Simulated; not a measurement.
H interstitial in diamond, charge −1: a single point on the relaxed structure, in which H, started on the open side of a C atom, has moved to a bond centre (1.163 Å from each of two C atoms). All values below come from PBE, PAW (plane waves to 420 eV).

Input file:

Input:
```yaml
crystal:
  lattice:
    - [7.1430996, 0.0, 0.0]
    - [0.0, 7.1430996, 0.0]
    - [0.0, 0.0, 7.1430996]
  atoms:
    - { symbol: C, position: [0.0308417718, 0.0297354599, -0.0333155435] }
    - { symbol: C, position: [-0.0004254866, 0.2467617333, 0.2457199392] }
    - { symbol: C, position: [0.1308795868, 0.1297742687, 0.1165665193] }
    - { symbol: C, position: [0.1236623053, 0.3727599411, 0.3722421928] }
    - { symbol: C, position: [0.2478695281, -0.0015308425, 0.2457197434] }
    - { symbol: C, position: [0.2544261827, 0.2533217795, -0.0019342459] }
    - { symbol: C, position: [0.3738660417, 0.1225582737, 0.3722477221] }
    - { symbol: C, position: [0.375866191, 0.374759633, 0.1225303555] }
    - { symbol: C, position: [-0.000728629, -0.0018287549, 0.4972206676] }
    - { symbol: C, position: [-0.000550727, 0.2533218529, 0.7430983481] }
    - { symbol: C, position: [0.1254795127, 0.1243757546, 0.6202904799] }
    - { symbol: C, position: [0.1254796904, 0.3761362349, 0.872043466] }
    - { symbol: C, position: [0.2544239684, -0.001655384, 0.7430916412] }
    - { symbol: C, position: [0.2496024158, 0.2484984804, 0.4963180048] }
    - { symbol: C, position: [0.377238048, 0.1243746503, 0.8720416989] }
    - { symbol: C, position: [0.3745920742, 0.3734902738, 0.6229347048] }
    - { symbol: C, position: [-0.0007255865, 0.4992056033, -0.0017520217] }
    - { symbol: C, position: [-0.0073403284, 0.741641812, 0.2547783465] }
    - { symbol: C, position: [0.1218090915, 0.6246383024, 0.123466244] }
    - { symbol: C, position: [0.1218084018, 0.8729520303, 0.3717813957] }
    - { symbol: C, position: [0.248346831, 0.498641044, 0.2475518825] }
    - { symbol: C, position: [0.2478685107, 0.7507002918, -0.0020473625] }
    - { symbol: C, position: [0.3724008105, 0.622906632, 0.3735033702] }
    - { symbol: C, position: [0.373303804, 0.8732451456, 0.1231773493] }
    - { symbol: C, position: [-0.001359115, 0.4966662705, 0.4997476942] }
    - { symbol: C, position: [-0.0004389675, 0.7507004586, 0.7496512605] }
    - { symbol: C, position: [0.1236568654, 0.624175132, 0.6236549438] }
    - { symbol: C, position: [0.1308654959, 0.8798475491, 0.8666532274] }
    - { symbol: C, position: [0.2496008817, 0.5001059686, 0.7479205404] }
    - { symbol: C, position: [0.248344053, 0.7488566809, 0.49777081] }
    - { symbol: C, position: [0.3738655523, 0.6241787278, 0.8738611034] }
    - { symbol: C, position: [0.3758565291, 0.8738772317, 0.6216578673] }
    - { symbol: C, position: [0.5003074228, -0.0018278461, -0.0017471189] }
    - { symbol: C, position: [0.4997461391, 0.24724594, 0.2475580195] }
    - { symbol: C, position: [0.6257406615, 0.1207091241, 0.1234722488] }
    - { symbol: C, position: [0.6240102033, 0.3713021532, 0.3735059354] }
    - { symbol: C, position: [0.7427419207, -0.0084405554, 0.2547785573] }
    - { symbol: C, position: [0.7518026966, 0.2467665762, -0.0020482511] }
    - { symbol: C, position: [0.8740539963, 0.1207062997, 0.3717825766] }
    - { symbol: C, position: [0.8743516033, 0.3722004687, 0.1231754453] }
    - { symbol: C, position: [0.4977681826, -0.0024638025, 0.499755505] }
    - { symbol: C, position: [0.5012077936, 0.2485014903, 0.7479241494] }
    - { symbol: C, position: [0.6252758134, 0.1225601928, 0.6236597433] }
    - { symbol: C, position: [0.6252810876, 0.3727660921, 0.8738597786] }
    - { symbol: C, position: [0.7517985558, -0.0015314931, 0.7496523173] }
    - { symbol: C, position: [0.7499588889, 0.2472454015, 0.497772637] }
    - { symbol: C, position: [0.8809506906, 0.1297697052, 0.8666513737] }
    - { symbol: C, position: [0.8749833329, 0.3747583858, 0.6216542555] }
    - { symbol: C, position: [0.4977771521, 0.4966743615, -0.0011244741] }
    - { symbol: C, position: [0.4963723957, 0.7470320659, 0.249383099] }
    - { symbol: C, position: [0.6191938353, 0.6180945884, 0.1233511473] }
    - { symbol: C, position: [0.6191914174, 0.8730615935, 0.3783290605] }
    - { symbol: C, position: [0.7481342109, 0.495272275, 0.2493827901] }
    - { symbol: C, position: [0.7427466027, 0.7416473235, 0.0048564814] }
    - { symbol: C, position: [0.874163781, 0.6180897193, 0.3783269262] }
    - { symbol: C, position: [0.8428438838, 0.841748563, 0.1546761334] }
    - { symbol: C, position: [0.499021589, 0.497923593, 0.4984979609] }
    - { symbol: C, position: [0.4997431485, 0.7488632791, 0.7491749669] }
    - { symbol: C, position: [0.6240135474, 0.6229148812, 0.625112012] }
    - { symbol: C, position: [0.6257396928, 0.8729569282, 0.8757111872] }
    - { symbol: C, position: [0.7499640821, 0.4986443235, 0.7491707958] }
    - { symbol: C, position: [0.7481364733, 0.7470364237, 0.5011405929] }
    - { symbol: C, position: [0.8740544099, 0.6246388908, 0.8757106611] }
    - { symbol: C, position: [0.8743433077, 0.8732447906, 0.6242150874] }
    - { symbol: H, position: [-0.0631981524, -0.0642624883, 0.0607354739] }
  host:
    repeats: [2, 2, 2]
    atoms:
      - { symbol: C, position: [0.0, 0.0, 0.0] }
      - { symbol: C, position: [0.0, 0.5, 0.5] }
      - { symbol: C, position: [0.25, 0.25, 0.25] }
      - { symbol: C, position: [0.25, 0.75, 0.75] }
      - { symbol: C, position: [0.5, 0.0, 0.5] }
      - { symbol: C, position: [0.5, 0.5, 0.0] }
      - { symbol: C, position: [0.75, 0.25, 0.75] }
      - { symbol: C, position: [0.75, 0.75, 0.25] }
basis:
  ecutwfc: 420
  ecutrho_ratio: 4
  xc_grid: 2
kpoints:
  mp_grid: { grid: [2, 2, 2], shift: [0.5, 0.5, 0.5] }
hamiltonian:
  xc: pbe
  dispersion: none
  pseudopotentials: { kind: paw }
total_charge: -1
scf:
  n_extra_bands: 10
  occupations: { method: fermi_dirac, width: 0.01 }
checkpoint:
  read: qn1m0.run
  write: qn1m0.mesh.run
  write_every: 1000
  write_wavefunctions: false
output:
  forces: true
  charged_corrections:
    epsilon: 5.849
    static_epsilon: 5.849
    defect_position: [0.913516, 0.913516, 0.913516]
  eigenvalues: true
  eigenstates:
    kpoints:
      - [0.0, 0.0, 0.0]
    e_range: [-5.1, 5.1]
    localisation: true
```

Log, shortened and rounded:

```
WARN at least one further symmetry operation maps every atom of the structure, as the run holds it, onto an atom to within 2.33e-5 (fractional), and is not …
WARN dft: RAYON_NUM_THREADS=4 ignored (pool sized by the plan → 4); use --threads N
Pseudopotentials: kind: paw
Pseudopotential: C, paw, valence charge 4
Pseudopotential: H, paw, valence charge 1
Functional definition: PBE
Crystal: 65 atoms, lattice volume = 364.469 Å³
Basis set: ecut = 420 eV, 7123 PW (Γ), exchange–correlation on 96×96×96 points (8 copies of the dense FFT grid, shifted against one another)
Bands: 139, of which v1, the nominal top of the filled ones, is band 129 counted from 1 (128 counted from 0)
Symmetry: 1 space group operations
Space group: P1 (ITA 1), of the structure as read, at distance tolerance 7.1e-5 Å
k-points: 4 of 8 (time reversal used)
Initial density: read from a saved state, or passed on in memory by an earlier SCF of this step, an earlier step, the calling program or the single point that …
Stability of the state it starts from, as read at its close in the unpolarized treatment …
Initial wavefunctions: pseudopotential atomic-orbital guess
Eigensolver: davidson
Functional: x = pbe(κ = 0.804, μ = 0.219515), c = pbe(β = 0.066725)
iter 1 solved again at ethr=5.92e-8 eV; its pass at ethr=3.10e-3 eV (dr2=1.53e-4 eV) is discarded
SCF iter   1: F=—  HF=-16046.572946 eV  |F-HF|=—  |Δ(HF+E_count)|=         —  Δρ=5.19e-6  dr2=6.05e-8  ethr=5.92e-8  ⟨swp⟩=4.8  Hψ=4649  notcnv=0
all-band conjugate gradients solve this SCF's bands
preconditioner: auto → Resta (q_TF=auto, 2.576 Å⁻¹)
SCF iter   2: F=—  HF=-16046.573514 eV  |F-HF|=—  |Δ(HF+E_count)|=   5.68e-4  Δρ=3.13e-6  dr2=2.14e-8  ethr=2.35e-11  ⟨swp⟩=8.8  Hψ=2503  notcnv=0
SCF iter   3: F=-16046.573514 eV  HF=-16046.573514 eV  |F-HF|=3.24e-10  |Δ(HF+E_count)|=   7.17e-9  Δρ=4.79e-7  dr2=9.46e-10  ethr=8.30e-12  ⟨swp⟩=2.0  Hψ=1583  notcnv=0
SCF 1 converged in 3 iterations: F = -16046.573514 eV  dr2 = 9.46e-10
NSCF: frozen V_eff on 1 k-points
SCF converged after 3 iterations
Stability not checked: this state was not tested for a lower state beside it, because too few of the mixer's solves of this state at the end of the SCF gave a …
Free energy (F): -16046.573514 eV
Harris-Foulkes:  -16046.573514 eV  (|F-HF|=3.24e-10)
Internal energy: -16046.573514 eV  (E = F + TS)
E sigma→0 (E₀):  -16046.573514 eV
Fermi energy:    17.234331 eV
--- Per-component energies (eV) ---
  E_band       = 1121.870599
  E_kinetic    = 5966.101075
  E_local      = -3986.214316  (includes V_loc(G=0)·N_el)
  E_nonlocal   = 1716.106643
  E_hartree    = 880.586303
  E_xc         = -3144.022427
  E_vxc        = -3904.770460  (∫ρ·V_xc dr)
  E_paw        = -6353.574465  (= ΣΔE_a)
  E_vpaw       = -430.524273  (= ΣTr[D̂ρ^β])
  E_aug_tail   = -0.000853  (compensation charges beyond the density's cutoff)
  E_ewald      = -11125.555475
  E_smearing   = -0.000000  (= −TS)
  E_closure    = -0.000000  (closes the sum)
  E_deformation_potential = -21.563684  (in the stress; not in F)
  Σ components = -16046.573514   (vs F -16046.573514, Δ=0.00e0)
  [band-id]    e_kinetic+e_local+e_nonlocal+2·e_hartree+e_vxc+e_vpaw+e_augmentation_tail = 1121.870424   (vs E_band 1121.870599, Δ=-1.75e-4)
--- Forces (eV/Å), atoms counted from 1 ---
  atom   1  C     -0.00271161    -0.00046968     0.00200831
  atom   2  C     -0.00198013     0.00236252    -0.00056982
  atom   3  C      0.00101322     0.00078871    -0.00248406
  atom   4  C     -0.00094596     0.00024872     0.00098491
  atom   5  C      0.00145836    -0.00144978    -0.00003836
  atom   6  C      0.00049480     0.00049402     0.00067521
  atom   7  C     -0.00015420    -0.00105052     0.00032541
  atom   8  C     -0.00087703    -0.00022483    -0.00033654
  atom   9  C     -0.00027090    -0.00070071    -0.00144375
  atom  10  C     -0.00016187     0.00009119    -0.00001613
  atom  11  C      0.00093384     0.00142091    -0.00241299
  atom  12  C      0.00097331     0.00107277    -0.00186767
  atom  13  C     -0.00084106    -0.00023999     0.00232310
  atom  14  C      0.00010572     0.00035703    -0.00132231
  atom  15  C      0.00109198     0.00139046    -0.00125161
  atom  16  C     -0.00026262     0.00004550    -0.00067752
  atom  17  C     -0.00076219     0.00014100     0.00064127
  atom  18  C     -0.00108733     0.00064713    -0.00086805
  atom  19  C      0.00126924    -0.00043272     0.00115185
  atom  20  C      0.00096036    -0.00086165     0.00053497
  atom  21  C     -0.00026982     0.00131688    -0.00007116
  atom  22  C      0.00099002     0.00044141     0.00130757
  atom  23  C      0.00036219     0.00079682     0.00018170
  atom  24  C     -0.00075636    -0.00048701    -0.00004493
  atom  25  C     -0.00070576    -0.00108428     0.00129722
  atom  26  C      0.00033205     0.00000415    -0.00108148
  atom  27  C     -0.00080117    -0.00097127    -0.00010452
  atom  28  C      0.00333062     0.00311032    -0.00330713
  atom  29  C      0.00002707     0.00142446    -0.00010096
  atom  30  C     -0.00043965     0.00123270    -0.00087097
  atom  31  C      0.00004887    -0.00114250     0.00069701
  atom  32  C      0.00019178     0.00128697     0.00054361
  atom  33  C      0.00004282    -0.00059750    -0.00010923
  atom  34  C      0.00115128    -0.00055195    -0.00061249
  atom  35  C     -0.00059722     0.00114506     0.00007076
  atom  36  C      0.00051200     0.00037708     0.00000553
  atom  37  C     -0.00020555    -0.00108982     0.00068786
  atom  38  C      0.00069063     0.00158586     0.00184691
  atom  39  C     -0.00106545     0.00115584     0.00041480
  atom  40  C     -0.00146304    -0.00053882     0.00029253
  atom  41  C     -0.00090515    -0.00024550     0.00034015
  atom  42  C      0.00115699    -0.00013693    -0.00077907
  atom  43  C     -0.00088616    -0.00133389    -0.00076813
  atom  44  C     -0.00102337    -0.00021003     0.00101555
  atom  45  C      0.00095211    -0.00105622    -0.00120043
  atom  46  C      0.00147362    -0.00062610    -0.00103106
  atom  47  C      0.00347243     0.00193656    -0.00241482
  atom  48  C      0.00093128    -0.00050601     0.00148838
  atom  49  C     -0.00251299    -0.00233392     0.00109957
  atom  50  C     -0.00012292    -0.00030413     0.00101560
  atom  51  C      0.00234035     0.00174770     0.00191566
  atom  52  C      0.00159683    -0.00072532    -0.00210912
  atom  53  C      0.00000701    -0.00037261     0.00069293
  atom  54  C     -0.00019852    -0.00013663     0.00146538
  atom  55  C     -0.00113796     0.00204681    -0.00226382
  atom  56  C     -0.00600845    -0.00719918     0.00657781
  atom  57  C      0.00011266    -0.00058672    -0.00039840
  atom  58  C      0.00192670     0.00062775    -0.00015371
  atom  59  C     -0.00005844    -0.00014348     0.00110663
  atom  60  C     -0.00070224    -0.00177326    -0.00108957
  atom  61  C      0.00072869     0.00164581     0.00036848
  atom  62  C     -0.00109994    -0.00126082     0.00155359
  atom  63  C     -0.00146865    -0.00057814    -0.00145214
  atom  64  C     -0.00053523    -0.00018180     0.00122680
  atom  65  H      0.00234176     0.00065562    -0.00261122
  max |Σ_I F_I| component: 6.12e-6 eV/Å
--- Charged-cell corrections in eV (Makov–Payne, q = -1.000 e, ε = 5.849) ---
  F (periodic)     = -16046.573514  (uncorrected; the corrections below are reported, never added to it)
  E_corr1          = +0.488943  (monopole, q²α_M/2εL)
  F Makov-Payne    = -16046.084571  (F + E_corr1; no measured alignment; for a localised charge, not one spread in a band: unchecked)
  no potential alignment in this run, which stands beside a crystal …
--- Band table (eV) ---
  k-point 0: bands = [bands 118 to 139 of 139] ["10.7152", "10.7610", "10.8374", "11.1480", "11.1949", "11.2007", "11.3413", "11.4358", "11.5923", "12.5712", "12.6459", "16.0837", "18.0863", "18.1278", "18.2699", "18.4430", "18.4753", "18.6874", "18.9957", "19.0582", "19.4011", "19.6784"]
  k-point 1: bands = [bands 118 to 139 of 139] ["10.6801", "10.6802", "10.8242", "11.1526", "11.1527", "11.4026", "11.4217", "11.4218", "11.4289", "12.5674", "12.5674", "16.3935", "18.1568", "18.1569", "18.1969", "18.3477", "18.3478", "18.5172", "19.0267", "19.0267", "19.4641", "19.5945"]
  k-point 2: bands = [bands 118 to 139 of 139] ["10.7152", "10.7610", "10.8374", "11.1480", "11.1948", "11.2006", "11.3413", "11.4358", "11.5923", "12.5713", "12.6459", "16.0837", "18.0863", "18.1278", "18.2699", "18.4430", "18.4754", "18.6874", "18.9957", "19.0582", "19.4011", "19.6783"]
  k-point 3: bands = [bands 118 to 139 of 139] ["10.7152", "10.7610", "10.8374", "11.1480", "11.1948", "11.2006", "11.3413", "11.4358", "11.5923", "12.5713", "12.6459", "16.0837", "18.0863", "18.1278", "18.2699", "18.4430", "18.4754", "18.6873", "18.9957", "19.0582", "19.4011", "19.6783"]
```
